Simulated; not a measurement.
This concerns the energy change from cell B to cell A (1 Ga replaced by Si, in a slab cell with four atoms a plane). Reaction: cell B + Si (diamond) → cell A + Ga (Cmce). The sign is products less reactants.

Cell A: a slab of GaAs (zinc blende, F-43m) cut along (111), 40 atoms, hexagonal cell of 8.13 Å (57.2 Å²), symmetry Cm, 14.9 Å thick under 16 Å of vacuum, in-plane vectors held at the crystal's; planes from bottom to top: Ga | As4 | Ga3Si | As4 | Ga4 | As4 | Ga4 | As4 | Ga4 | Ga3As4, its two faces unlike (dipole correction applied); added, foreign or displaced atoms, below the bottom plane and within the planes: Si bound to 4 As at 2.41–2.45 Å; three times Ga bound to 3 As at 2.43–2.52 Å; Ga bound to 3 As at 2.66–2.68 Å; spin state with PBE: no moments, k-point mesh 3×3×1.
```yaml
crystal:
  lattice:
    - [8.12667, 0.00000, 0.00000]
    - [4.06334, 7.03790, 0.00000]
    - [0.00000, 0.00000, 30.93627]
  atoms:
    - { symbol: As, position: [0.00660, 0.00660, 0.28416] }
    - { symbol: Si, position: [0.16200, 0.16200, 0.31776] }
    - { symbol: As, position: [0.16658, 0.16658, 0.39565] }
    - { symbol: Ga, position: [0.33428, 0.33428, 0.42217] }
    - { symbol: As, position: [0.33289, 0.33289, 0.50231] }
    - { symbol: Ga, position: [0.00014, 0.00014, 0.52884] }
    - { symbol: As, position: [0.00033, 0.00033, 0.60945] }
    - { symbol: Ga, position: [0.16693, 0.16693, 0.63794] }
    - { symbol: As, position: [0.18611, 0.18611, 0.71963] }
    - { symbol: As, position: [0.01529, 0.48400, 0.28824] }
    - { symbol: Ga, position: [0.16817, 0.67563, 0.31657] }
    - { symbol: As, position: [0.16636, 0.66638, 0.39657] }
    - { symbol: Ga, position: [0.33742, 0.82922, 0.42144] }
    - { symbol: As, position: [0.33447, 0.83384, 0.50201] }
    - { symbol: Ga, position: [0.00029, 0.50017, 0.52912] }
    - { symbol: As, position: [0.00208, 0.49915, 0.60921] }
    - { symbol: Ga, position: [0.16715, 0.66668, 0.63771] }
    - { symbol: As, position: [0.18620, 0.62807, 0.71939] }
    - { symbol: Ga, position: [0.30907, 0.84561, 0.72135] }
    - { symbol: As, position: [0.48400, 0.01529, 0.28824] }
    - { symbol: Ga, position: [0.67563, 0.16817, 0.31657] }
    - { symbol: As, position: [0.66638, 0.16636, 0.39657] }
    - { symbol: Ga, position: [0.82922, 0.33742, 0.42144] }
    - { symbol: As, position: [0.83384, 0.33447, 0.50201] }
    - { symbol: Ga, position: [0.50017, 0.00029, 0.52912] }
    - { symbol: As, position: [0.49915, 0.00208, 0.60921] }
    - { symbol: Ga, position: [0.66668, 0.16715, 0.63771] }
    - { symbol: As, position: [0.62807, 0.18620, 0.71939] }
    - { symbol: Ga, position: [0.84561, 0.30907, 0.72135] }
    - { symbol: As, position: [0.49305, 0.49305, 0.28380] }
    - { symbol: Ga, position: [0.66220, 0.66220, 0.30912] }
    - { symbol: As, position: [0.66690, 0.66690, 0.39177] }
    - { symbol: Ga, position: [0.83200, 0.83200, 0.42188] }
    - { symbol: As, position: [0.83279, 0.83279, 0.50238] }
    - { symbol: Ga, position: [0.50000, 0.50000, 0.52847] }
    - { symbol: As, position: [0.49922, 0.49922, 0.60878] }
    - { symbol: Ga, position: [0.66667, 0.66667, 0.63397] }
    - { symbol: As, position: [0.66670, 0.66670, 0.71556] }
    - { symbol: Ga, position: [0.84560, 0.84560, 0.72113] }
    - { symbol: Ga, position: [0.33045, 0.33045, 0.23967] }
```

Cell B: a slab of GaAs (zinc blende, F-43m) cut along (111), 40 atoms, hexagonal cell of 8.13 Å (57.2 Å²), symmetry P3m1, 14.7 Å thick under 16 Å of vacuum, in-plane vectors held at the crystal's; planes from bottom to top: Ga | As4 | Ga4 | As4 | Ga4 | As4 | Ga4 | As4 | Ga4 | Ga3As4, its two faces unlike (dipole correction applied); added, foreign or displaced atoms, below the bottom plane and within the planes: three times Ga bound to 3 As at 2.42–2.53 Å; Ga bound to 3 As at 2.54 Å; spin state with PBE: run without spin, k-point mesh 3×3×1.
```yaml
crystal:
  lattice:
    - [8.12667, 0.00000, 0.00000]
    - [4.06334, 7.03790, 0.00000]
    - [0.00000, 0.00000, 30.93627]
  atoms:
    - { symbol: As, position: [0.00000, 0.00000, 0.28045] }
    - { symbol: Ga, position: [0.15690, 0.15690, 0.31702] }
    - { symbol: As, position: [0.16662, 0.16662, 0.39683] }
    - { symbol: Ga, position: [0.33333, 0.33333, 0.42235] }
    - { symbol: As, position: [0.33333, 0.33333, 0.50255] }
    - { symbol: Ga, position: [0.00000, 0.00000, 0.52839] }
    - { symbol: As, position: [0.00000, 0.00000, 0.60922] }
    - { symbol: Ga, position: [0.16662, 0.16662, 0.63795] }
    - { symbol: As, position: [0.18583, 0.18583, 0.71960] }
    - { symbol: As, position: [0.01825, 0.49088, 0.28719] }
    - { symbol: Ga, position: [0.15690, 0.68620, 0.31702] }
    - { symbol: As, position: [0.16662, 0.66676, 0.39683] }
    - { symbol: Ga, position: [0.33939, 0.83031, 0.42137] }
    - { symbol: As, position: [0.33555, 0.83223, 0.50204] }
    - { symbol: Ga, position: [0.00007, 0.49997, 0.52920] }
    - { symbol: As, position: [0.00186, 0.49907, 0.60932] }
    - { symbol: Ga, position: [0.16662, 0.66676, 0.63795] }
    - { symbol: As, position: [0.18583, 0.62835, 0.71960] }
    - { symbol: Ga, position: [0.30850, 0.84575, 0.72141] }
    - { symbol: As, position: [0.49088, 0.01825, 0.28719] }
    - { symbol: Ga, position: [0.68620, 0.15690, 0.31702] }
    - { symbol: As, position: [0.66676, 0.16662, 0.39683] }
    - { symbol: Ga, position: [0.83031, 0.33939, 0.42137] }
    - { symbol: As, position: [0.83223, 0.33555, 0.50204] }
    - { symbol: Ga, position: [0.49997, 0.00007, 0.52920] }
    - { symbol: As, position: [0.49907, 0.00186, 0.60932] }
    - { symbol: Ga, position: [0.66676, 0.16662, 0.63795] }
    - { symbol: As, position: [0.62835, 0.18583, 0.71960] }
    - { symbol: Ga, position: [0.84575, 0.30850, 0.72141] }
    - { symbol: As, position: [0.49088, 0.49088, 0.28719] }
    - { symbol: Ga, position: [0.66667, 0.66667, 0.30313] }
    - { symbol: As, position: [0.66667, 0.66667, 0.38909] }
    - { symbol: Ga, position: [0.83031, 0.83031, 0.42137] }
    - { symbol: As, position: [0.83223, 0.83223, 0.50204] }
    - { symbol: Ga, position: [0.49997, 0.49997, 0.52920] }
    - { symbol: As, position: [0.49907, 0.49907, 0.60932] }
    - { symbol: Ga, position: [0.66667, 0.66667, 0.63415] }
    - { symbol: As, position: [0.66667, 0.66667, 0.71570] }
    - { symbol: Ga, position: [0.84575, 0.84575, 0.72141] }
    - { symbol: Ga, position: [0.33333, 0.33333, 0.24688] }
```

Reference: Ga (Cmce), 4 atoms in the cell, k-point mesh 16×16×14 on the run's own vectors. Conventional cell: a = 4.5914 Å, b = 7.7352 Å, c = 4.5770 Å, α = β = γ = 90.00°.

Reference: Si (diamond, Fd-3m), 2 atoms in the cell, k-point mesh 10×10×10 on the run's own vectors. Conventional cell: a = b = c = 5.4700 Å, α = β = γ = 90.00°.

Plane-wave PAW calculations with the program, its default PAW set, cutoff 420 eV. The structures are at rest with PBE, within the held lattices. Neutral cells; Fermi-Dirac smearing of at most 0.10 eV in the solids, energies taken to zero width. Larger cells are relaxed from a start prepared with the learned potential CHGNet, on a coarser mesh till forces fall under 0.03 eV/Å, which some starts already meet. A dispersion term (D3(BJ), or D4 for r2SCAN) was computed beside these levels and is taken off wherever the name lacks it. Static lattices, no vibrational contributions. No structure search was made; lower ones may exist. No correction for cell size. Cell A has symmetry Cm and got no random move, so less symmetric positions, which may lie lower, weren't tried. Cell B has symmetry P3m1 and got no random move, so less symmetric positions, which may lie lower, weren't tried.

Task: Give the value at the level PBE.

Result: 0.19 eV, for cell B + Si (diamond) → cell A + Ga (Cmce).
